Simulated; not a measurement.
Start of a relaxation of (ZnO)7/(CdO)7 wurtzite (11-20) superlattice on CdO (CdO held in this type, which need not be the stable form):

```
CELL_PARAMETERS angstrom
      6.35655     0.00000     0.00000
      0.00000     5.79656     0.00000
      0.00000     0.00000    23.45830
ATOMIC_POSITIONS crystal
  Zn 0.00000 0.00000 0.00000
  O  0.00000 0.37600 0.00000
  Zn 0.66667 0.50000 0.00000
  O  0.66667 0.87600 0.00000
  Zn 0.50000 0.00000 0.06463
  O  0.50000 0.37600 0.06463
  Zn 0.16667 0.50000 0.06463
  O  0.16667 0.87600 0.06463
  Zn 0.00000 0.00000 0.12927
  O  0.00000 0.37600 0.12927
  Zn 0.66667 0.50000 0.12927
  O  0.66667 0.87600 0.12927
  Zn 0.50000 0.00000 0.19390
  O  0.50000 0.37600 0.19390
  Zn 0.16667 0.50000 0.19390
  O  0.16667 0.87600 0.19390
  Zn 0.00000 0.00000 0.25854
  O  0.00000 0.37600 0.25854
  Zn 0.66667 0.50000 0.25854
  O  0.66667 0.87600 0.25854
  Zn 0.50000 0.00000 0.32317
  O  0.50000 0.37600 0.32317
  Zn 0.16667 0.50000 0.32317
  O  0.16667 0.87600 0.32317
  Zn 0.00000 0.00000 0.38781
  O  0.00000 0.37600 0.38781
  Zn 0.66667 0.50000 0.38781
  O  0.66667 0.87600 0.38781
  Cd 0.50000 0.00000 0.45923
  O  0.50000 0.37600 0.45923
  Cd 0.16667 0.50000 0.45923
  O  0.16667 0.87600 0.45923
  Cd 0.00000 0.00000 0.53746
  O  0.00000 0.37600 0.53746
  Cd 0.66667 0.50000 0.53746
  O  0.66667 0.87600 0.53746
  Cd 0.50000 0.00000 0.61568
  O  0.50000 0.37600 0.61568
  Cd 0.16667 0.50000 0.61568
  O  0.16667 0.87600 0.61568
  Cd 0.00000 0.00000 0.69390
  O  0.00000 0.37600 0.69390
  Cd 0.66667 0.50000 0.69390
  O  0.66667 0.87600 0.69390
  Cd 0.50000 0.00000 0.77213
  O  0.50000 0.37600 0.77213
  Cd 0.16667 0.50000 0.77213
  O  0.16667 0.87600 0.77213
  Cd 0.00000 0.00000 0.85035
  O  0.00000 0.37600 0.85035
  Cd 0.66667 0.50000 0.85035
  O  0.66667 0.87600 0.85035
  Cd 0.50000 0.00000 0.92857
  O  0.50000 0.37600 0.92857
  Cd 0.16667 0.50000 0.92857
  O  0.16667 0.87600 0.92857
```

These are PBE (plane waves to 420 eV, PAW) values and carry that method's errors. Spin–orbit coupling is left out. Its k-point mesh 5×5×2, Fermi–Dirac width 0.01 eV.

Held fixed: cell quantities a, b, angles; free forces relaxed under 0.02 eV/Å.

What does it relax into, and how much energy is released?

The energy falls by 1.250 eV, and the end has space group Pmc2_1, which the start had and the run cannot lower.

```
CELL_PARAMETERS angstrom
      6.35655     0.00000     0.00000
      0.00000     5.79656     0.00000
      0.00000     0.00000    23.36341
ATOMIC_POSITIONS crystal
  Zn 0.99091 0.99646 0.99994
  O  0.97593 0.35596 0.00171
  Zn 0.67575 0.49646 0.99994
  O  0.69073 0.85596 0.00171
  Zn 0.49681 0.98563 0.06451
  O  0.48458 0.35552 0.06332
  Zn 0.16986 0.48563 0.06451
  O  0.18209 0.85552 0.06332
  Zn 0.99656 0.98287 0.12874
  O  0.98680 0.35368 0.12926
  Zn 0.67011 0.48287 0.12874
  O  0.67987 0.85368 0.12926
  Zn 0.49601 0.98265 0.19390
  O  0.48733 0.35365 0.19390
  Zn 0.17066 0.48265 0.19390
  O  0.17934 0.85365 0.19390
  Zn 0.99656 0.98287 0.25907
  O  0.98680 0.35368 0.25854
  Zn 0.67011 0.48287 0.25907
  O  0.67987 0.85368 0.25854
  Zn 0.49681 0.98563 0.32330
  O  0.48458 0.35552 0.32449
  Zn 0.16986 0.48563 0.32330
  O  0.18209 0.85552 0.32449
  Zn 0.99091 0.99646 0.38787
  O  0.97593 0.35596 0.38610
  Zn 0.67575 0.49646 0.38787
  O  0.69073 0.85596 0.38610
  Cd 0.49712 0.00770 0.45806
  O  0.50879 0.39781 0.45659
  Cd 0.16954 0.50770 0.45806
  O  0.15788 0.89781 0.45659
  Cd 0.99714 0.01172 0.53652
  O  0.00345 0.39817 0.53702
  Cd 0.66952 0.51172 0.53652
  O  0.66321 0.89817 0.53702
  Cd 0.49834 0.01312 0.61555
  O  0.50185 0.39930 0.61511
  Cd 0.16833 0.51312 0.61555
  O  0.16481 0.89930 0.61511
  Cd 0.99904 0.01288 0.69390
  O  0.00100 0.39894 0.69390
  Cd 0.66762 0.51288 0.69390
  O  0.66567 0.89894 0.69390
  Cd 0.49834 0.01312 0.77226
  O  0.50185 0.39930 0.77269
  Cd 0.16833 0.51312 0.77226
  O  0.16481 0.89930 0.77269
  Cd 0.99714 0.01172 0.85129
  O  0.00345 0.39817 0.85079
  Cd 0.66952 0.51172 0.85129
  O  0.66321 0.89817 0.85079
  Cd 0.49712 0.00770 0.92974
  O  0.50879 0.39781 0.93122
  Cd 0.16954 0.50770 0.92974
  O  0.15788 0.89781 0.93122
```
